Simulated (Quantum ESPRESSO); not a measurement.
```yaml
crystal:
  lattice:
    - [3.99788, 0.00000, 0.00000]
    - [0.00000, 3.99788, 0.00000]
    - [0.00000, 0.00000, 3.99788]
  atoms:
    - { symbol: Sc, position: [0.00000, 0.00000, 0.00000] }
    - { symbol: Al, position: [0.50000, 0.00000, 0.50000] }
    - { symbol: Al, position: [0.00000, 0.50000, 0.50000] }
    - { symbol: Al, position: [0.50000, 0.50000, 0.00000] }
```

Method: LDA (PZ), PSlibrary ultrasoft (LDA) pseudopotentials (plane waves; Quantum ESPRESSO 7.5).

The set-up and first iterations of a Quantum ESPRESSO log for ScAl₃ (Pm-3m, 4 atoms in the cell):

```
     file Sc.pz-spn-rrkjus_psl.1.0.0.UPF: wavefunction(s)  3S 3P renormalized
     Message from routine setup:
     using ibrav=0 with symmetry is DISCOURAGED, use correct ibrav instead
     G-vector sticks info
     --------------------
     sticks:   dense  smooth     PW     G-vecs:    dense   smooth      PW
     Sum        2001     997    293                67283    23847    3791

     bravais-lattice index     =            0
     lattice parameter (alat)  =       7.5549  a.u.
     unit-cell volume          =     431.2064 (a.u.)^3
     number of atoms/cell      =            4
     number of atomic types    =            2
     number of electrons       =        20.00
     number of Kohn-Sham states=           14
     kinetic-energy cutoff     =      55.0000  Ry
     charge density cutoff     =     440.0000  Ry
     scf convergence threshold =      1.0E-10
     mixing beta               =       0.7000
   [... lines left out ...]
     Pseudo is Ultrasoft + core correction, Zval =  3.0
     Using radial grid of 1135 points,  6 beta functions with:
     Q(r) pseudized with 0 coefficients

     atomic species   valence    mass     pseudopotential
     Sc               11.00    44.95590     Sc( 1.00)
     Al                3.00    26.98150     Al( 1.00)

     48 Sym. Ops., with inversion, found

   Cartesian axes

     site n.     atom                  positions (alat units)
         1        Sc     tau(   1) = (   0.0000000   0.0000000   0.0000000  )
         2        Al     tau(   2) = (   0.5000000   0.0000000   0.5000000  )
         3        Al     tau(   3) = (   0.0000000   0.5000000   0.5000000  )
         4        Al     tau(   4) = (   0.5000000   0.5000000   0.0000000  )

     number of k points=    20  Fermi-Dirac smearing, width (Ry)=  0.0073
                       cart. coord. in units 2pi/alat
        k(    1) = (   0.0000000   0.0000000   0.0000000), wk =   0.0058309
        k(    2) = (   0.0000000   0.0000000   0.1428571), wk =   0.0349854
        k(    3) = (   0.0000000   0.0000000   0.2857143), wk =   0.0349854
   [... 17 lines left out ...]

     Dense  grid:    67283 G-vectors     FFT dimensions: (  54,  54,  54)

     Smooth grid:    23847 G-vectors     FFT dimensions: (  36,  36,  36)

     Initial potential from superposition of free atoms

     starting charge      19.9917, renormalised to      20.0000
     Self-consistent Calculation

     iteration #  1     ecut=    55.00 Ry     beta= 0.70

     Threshold (ethr) on eigenvalues was too large:
     Diagonalizing with lowered threshold

     total energy              =    -113.21770267 Ry
     estimated scf accuracy    <       0.05086614 Ry

     iteration #  2     ecut=    55.00 Ry     beta= 0.70

     total energy              =    -113.22543882 Ry
     estimated scf accuracy    <       0.07369140 Ry

     iteration #  3     ecut=    55.00 Ry     beta= 0.70

     total energy              =    -113.23005342 Ry
     estimated scf accuracy    <       0.00632784 Ry
```

Question: How does the run end?

Answer: The run converged in 27 iterations. Convergence of the loop says nothing yet on basis, mesh or lower states. Warnings to mind: c_bands:  1 eigenvalues not converged. It ends on: free energy E − TS -1540.6888 eV; Fermi level (on the code's own zero) 9.64 eV; pressure 2.17 GPa. The log goes on:

```
   [... 22 blocks of this kind left out ...]

     iteration # 26     ecut=    55.00 Ry     beta= 0.70

     total energy              =    -113.23854097 Ry
     estimated scf accuracy    <          1.2E-10 Ry

     iteration # 27     ecut=    55.00 Ry     beta= 0.70
     End of self-consistent calculation

     the Fermi energy is     9.6438 ev

!    total energy              =    -113.23854097 Ry
     estimated scf accuracy    <          5.5E-12 Ry
     smearing contrib. (-TS)   =      -0.00293816 Ry
     internal energy E=F+TS    =    -113.23560281 Ry

     convergence has been achieved in  27 iterations

     Forces acting on atoms (cartesian axes, Ry/au):

     atom    1 type  1   force =     0.00000000    0.00000000    0.00000000
   [... zero for the other atoms too ...]

     Total force =     0.000000     Total SCF correction =     0.000000

          total   stress  (Ry/bohr**3)                   (kbar)     P=       21.71
   0.00014757   0.00000000   0.00000000           21.71        0.00        0.00
   0.00000000   0.00014757   0.00000000            0.00       21.71        0.00
   0.00000000   0.00000000   0.00014757            0.00        0.00       21.71

   JOB DONE.
```

For comparison: a first run (DFT, PBE, plane waves, PSlibrary ultrasoft (PBE) pseudopotentials) was changed to give this one (pseudopotentials: {Sc: Sc.pbe-spn-rrkjus_psl.1.0.0.UPF, Al: Al.pbe-n-rrkjus_psl.1.0.0.UPF} → {Sc: Sc.pz-spn-rrkjus_psl.1.0.0.UPF, Al: Al.pz-n-rrkjus_psl.1.0.0.UPF}), and from it to this one the pressure goes from 7.70 to 2.17 GPa.

The starting cell comes from a database of computed structures (which also holds hypothetical and non-ambient phases and stackings), without a prior relaxation at this level. Its lattice was rescaled by a random factor within 2.5 % of one.

The run was DFT, LDA (PZ), plane waves, PSlibrary ultrasoft (LDA) pseudopotentials. Main settings of its input:

- ecutwfc = 55 Ry
- ecutrho = 440 Ry
- occupations = smearing
- smearing = fd
- degauss = 0.0073499 Ry
- potentials = {Sc: Sc.pz-spn-rrkjus_psl.1.0.0.UPF, Al: Al.pz-n-rrkjus_psl.1.0.0.UPF}
- K_POINTS = automatic 7 7 7 0 0 0
- conv_thr = 1e-10 Ry
- mixing_beta = 0.7
